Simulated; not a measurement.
Data:

End structure of the (115) surface of silicon (in the relaxation 1 C–Si bonds formed), 2 pairs of surface atoms bonded, C on one of 6 atoms under the surface, Cl on every dangling bond (bottom of the slab: built like the top, H on every dangling bond, free):

```xyz
60
Lattice="7.7357 0.0000 0.0000 1.9339 10.0490 0.0000 0.0000 0.0000 32.0000" Properties=species:S:1:pos:R:3 pbc="T T T"
Si     0.7213     0.0224     9.6664
Si     3.1347     0.0011     9.6564
Si     3.8029     2.1749    10.3063
Si     7.8068     2.2038    10.3186
Si     2.6459     6.3685    10.7091
Si     5.0682     6.3511    10.6826
Si     5.6858     8.5347    11.3630
Si     2.0482     8.5574    11.3770
Si     1.9466     2.6822    11.6629
Si     5.7963     2.5342    11.5459
Si     5.7631     4.7947    12.3331
Si     1.9707     4.8903    12.4345
Si     3.8779     8.9538    12.8190
Si     7.7291     8.8974    12.5597
Si     5.8041     1.0853    13.4215
Si     1.9325     1.1596    13.4842
Si     3.9012     5.1631    13.7467
Si     7.7026     5.2274    13.6691
Si     7.7263     7.4620    14.4593
Si     3.8746     7.3767    14.5777
Si     3.8679     1.4887    14.7714
Si     7.7357     1.4887    14.7714
Si     7.7357     3.7219    15.5609
Si     3.8679     3.7219    15.5609
Si     5.8018     7.8159    15.8241
Si     1.9339     7.8159    15.8241
Si     0.0000     0.0000    16.6136
Si     3.8679     0.0000    16.6136
Si     5.8364     4.1136    16.9166
Si     1.9085     4.1645    16.8193
Si     1.7482     6.4070    17.6962
Si     6.1000     6.3632    17.7812
Si     5.7918     0.2958    17.9604
Si     1.9296     0.3028    17.8957
Si     1.8933     2.5522    18.5077
Si     5.7603     2.5804    18.7462
C      7.8382     6.7251    18.8448
Si     3.8933     6.6585    18.8821
Si     3.8373     8.8205    19.7159
Si     7.7445     8.6181    19.6491
Si     7.7811     3.0874    19.8527
Si     3.7187     3.0137    19.9093
Si     3.0328     5.2032    20.5106
Si     8.3181     5.3852    20.1956
Si     1.9099     9.3609    20.9573
Si     5.7728     9.2631    20.9614
Si     3.1503     1.4428    21.5517
Si     0.6854     1.5533    21.5406
H      2.1094     9.6657     8.3263
H      5.5979     9.6472     8.3092
H      3.7954     3.0985     9.1174
H      7.8123     3.1286     9.1311
H      2.0996     6.0034     9.3572
H      5.5671     6.0272     9.3022
Cl     3.5012     5.4739    22.5096
Cl     7.4773     5.8428    22.0286
Cl     1.8696     8.5123    22.8516
Cl     5.6423     8.3899    22.8429
Cl     3.8214     1.8950    23.4568
Cl     7.7752     2.0316    23.4475
```

Slab: 60 atoms, 15.8 Å thick at the start with caps and adatoms; k 4x3x1, smearing 0.025 eV, dipole-corrected; 8 atoms held, the rest relaxed; no symmetry held; no spin, no spin-orbit, no U. In PBE it is, or lies within 0.01 eV a 1x1 cell of, the lowest of the 2 structures of its composition computed so far; subsurface sites and larger cells were not tried.

Problem. Give the highest filled level below the top vacuum level at the level PBE run with an electronic-structure code.

Solution. 6.05 eV

Problem. Estimate the gap of the slab on its k-mesh that PBE returns for this input.

Solution. 1.04 eV
